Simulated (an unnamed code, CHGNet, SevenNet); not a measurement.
Ladder of methods for the enthalpy of formation of rutile ZnF2

Reference value: -2.64 eV/atom (measured, 298 K, no zero-point or thermal correction; as tabulated in Zhang et al. (2018), doi:10.1038/s41524-018-0065-z).

```json
[
 {"level (code)": "CHGNet 0.3.0 (CHGNet)", "value (eV/atom)": "-2.505", "difference (eV/atom)": "+0.135"},
 {"level (code)": "CHGNet-r²SCAN (CHGNet)", "value (eV/atom)": "-2.571", "difference (eV/atom)": "+0.069"},
 {"level (code)": "SevenNet-l3i5 (SevenNet)", "value (eV/atom)": "-2.356", "difference (eV/atom)": "+0.284"},
 {"level (code)": "LDA (unnamed code)", "value (eV/atom)": "-2.497", "difference (eV/atom)": "+0.143"},
 {"level (code)": "PBE (unnamed code)", "value (eV/atom)": "-2.292", "difference (eV/atom)": "+0.348"},
 {"level (code)": "PBEsol (unnamed code)", "value (eV/atom)": "-2.296", "difference (eV/atom)": "+0.344"},
 {"level (code)": "PBE-D3(BJ) (unnamed code)", "value (eV/atom)": "-2.283", "difference (eV/atom)": "+0.357"},
 {"level (code)": "PBE-D4 (unnamed code)", "value (eV/atom)": "-2.317", "difference (eV/atom)": "+0.323"},
 {"level (code)": "rVV10 (unnamed code)", "value (eV/atom)": "-2.425", "difference (eV/atom)": "+0.215"},
 {"level (code)": "r²SCAN (unnamed code)", "value (eV/atom)": "-2.591", "difference (eV/atom)": "+0.049"},
 {"level (code)": "HSE06 (unnamed code)", "value (eV/atom)": "-2.501", "difference (eV/atom)": "+0.139"},
 {"level (code)": "PBE0 (unnamed code)", "value (eV/atom)": "-2.507", "difference (eV/atom)": "+0.133"}
]
```

Leaving aside CHGNet 0.3.0, CHGNet-r²SCAN, SevenNet-l3i5, which can be fitted to such values or carry a doubt: Closest of these to the reference: r²SCAN (+0.049 eV/atom). Farthest off: PBE (+0.348 eV/atom), PBE-D3(BJ) (+0.357 eV/atom). Within 0.2 eV/atom: LDA, r²SCAN, HSE06, PBE0. Of the first-principles levels, DFT without exact exchange (LDA, r²SCAN) would do here. All 9 levels lie above the reference.

The reference has no zero-point or thermal correction, while the calculations are for a static lattice, so the differences are not the levels' errors alone.  CHGNet 0.3.0, CHGNet-r²SCAN, SevenNet-l3i5: a reference is a gas molecule, outside the model's training data. CHGNet 0.3.0: the energies of CHGNet 0.3.0 hold corrections fitted to measured formation enthalpies. The unnamed code's values: a second code gives formation enthalpies lower by about 0.08 eV per F atom, so r²SCAN's small difference and rVV10's place just outside 0.2 eV/atom are not settled. HSE06, PBE0: hybrids on metals are sensitive to the k mesh and can open a false gap. Values are at the level's own equilibrium cell; PBE0 at the r²SCAN cell. The unnamed code's density-functional and Hartree–Fock values are scalar-relativistic unless marked +SOC, with PAW data made under PBE.

Machine-learned potentials (CHGNet 0.3.0, CHGNet-r²SCAN, SevenNet-l3i5) are trained on DFT data, which may include these solids.

Differences are worked out from the printed values.

The unnamed code is a program for electronic structure.
